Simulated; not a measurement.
Consider the following.

End structure of OH on the 1x1 (10-10) surface of wurtzite ZnO (cut with top plane O + Zn), one in a 2x1 cell, started at the site 'over O at depth 0.9 Å':

```yaml
crystal:
  lattice:
    - [6.55898, 0.00000, 0.00000]
    - [0.00000, 5.29379, 0.00000]
    - [0.00000, 0.00000, 28.50000]
  atoms:
    - { symbol: O, position: [0.25000, 0.37743, 0.33452] }
    - { symbol: O, position: [0.75000, 0.37743, 0.33452] }
    - { symbol: Zn, position: [0.25000, 0.03125, 0.34633] }
    - { symbol: Zn, position: [0.75000, 0.03125, 0.34633] }
    - { symbol: O, position: [0.00000, 0.87215, 0.36753] }
    - { symbol: O, position: [0.50000, 0.87215, 0.36753] }
    - { symbol: Zn, position: [0.00000, 0.49479, 0.36289] }
    - { symbol: Zn, position: [0.50000, 0.49479, 0.36289] }
    - { symbol: O, position: [0.00000, 0.37176, 0.43285] }
    - { symbol: O, position: [0.50000, 0.37176, 0.43285] }
    - { symbol: Zn, position: [0.00000, 0.99599, 0.43628] }
    - { symbol: Zn, position: [0.50000, 0.99599, 0.43628] }
    - { symbol: O, position: [0.25000, 0.87015, 0.46746] }
    - { symbol: O, position: [0.75000, 0.87015, 0.46746] }
    - { symbol: Zn, position: [0.25000, 0.49048, 0.46515] }
    - { symbol: Zn, position: [0.75000, 0.49048, 0.46515] }
    - { symbol: O, position: [0.24115, 0.37089, 0.53223] }
    - { symbol: O, position: [0.75886, 0.37089, 0.53223] }
    - { symbol: Zn, position: [0.24639, 0.99299, 0.53459] }
    - { symbol: Zn, position: [0.75362, 0.99298, 0.53459] }
    - { symbol: O, position: [0.00000, 0.87079, 0.56732] }
    - { symbol: O, position: [0.50000, 0.86552, 0.56325] }
    - { symbol: Zn, position: [0.00001, 0.49157, 0.57045] }
    - { symbol: Zn, position: [0.50000, 0.49125, 0.56142] }
    - { symbol: O, position: [0.00002, 0.37029, 0.63930] }
    - { symbol: O, position: [0.50002, 0.34982, 0.62426] }
    - { symbol: Zn, position: [0.00003, 0.98812, 0.63698] }
    - { symbol: Zn, position: [0.50000, 0.98215, 0.63224] }
    - { symbol: O, position: [0.25255, 0.85841, 0.65941] }
    - { symbol: O, position: [0.74748, 0.85845, 0.65941] }
    - { symbol: Zn, position: [0.27382, 0.49402, 0.66508] }
    - { symbol: Zn, position: [0.72623, 0.49405, 0.66507] }
    - { symbol: O, position: [0.50006, 0.45357, 0.71377] }
    - { symbol: H, position: [0.50006, 0.59557, 0.73541] }
```

Model: 34-atom slab, 9.4 Å thick at the start under the adsorbate (thin: gaps and levels are the slab's own), 3x4x1 mesh, Fermi-Dirac 0.01 eV, dipole correction, 16 atoms held, the rest relaxed; start symmetry kept, larger cells not searched; spin-polarised, ending with about 0.7 μB a cell, a value that depends on the mesh; orders that need a larger cell were not tried, no spin-orbit, no U, no dispersion correction. The slab shows no gap on its mesh. At the end it is bonded to 2 Zn. In PBE it is, or lies within 0.03 eV of, the lowest of the starts that converged.

A negative adsorption energy means that the adsorbate is more stable on the surface than in its reference.

**Question.** Estimate the work function of the top face that PBE returns for this input.

**Answer.** 5.97 eV

**Question.** Predict the change of the step from the bottom to the top vacuum level, against the clean slab from PBE.

**Answer.** 0.19 eV

**Question.** Estimate the adsorption energy against H2O(g) − ½ H2(g) that PBE returns for this input.

**Answer.** 1.38 eV
